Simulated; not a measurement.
Start from MoS$_{2}$ in the 2H-MoS2 type structure (space group P6_3/mmc, No. 194; a = 3.149 Å, c = 12.090 Å; layered, stacked along the Cartesian z axis).

Method: PBE-D3(BJ), scalar-relativistic without spin-orbit coupling.

Base values:

The volume per atom is 17.31 Å³. The band gap is 0.78 eV.

Modification: the layers are restacked (one layer a cell, next layer shifted by a/√3 one way, start R3m; a/√3 is a third of the long diagonal of a hexagonal layer's cell, and shifts in brackets are in units of the in-plane vectors) and relaxed.

Starting cell:

```
CELL_PARAMETERS angstrom
     -1.57469    -2.72744     0.00000
     -3.14937     0.00000     0.00000
     -1.57469    -0.90915    -6.04514
ATOMIC_POSITIONS crystal
  S  0.33333 0.33333 0.00000
  Mo 0.75301 0.75301 0.74098
  S  0.50601 0.50601 0.48196
```

Task: Estimate the effect on the volume per atom.

Result: The volume per atom decreases by 0.10 Å³ to 17.21 Å³.

Task: How does this affect the gap character?

Result: The gap character (in this cell's own zone, which can be folded) amounts to indirect, T → Γ–S₀ (56 % along).

Task: Estimate the effect on the band gap.

Result: The band gap stays essentially unchanged (0.78 eV against 0.77 eV).

Whether these cells are dynamically stable was not tested. Labels are those of the standard path for the cell's own space group.
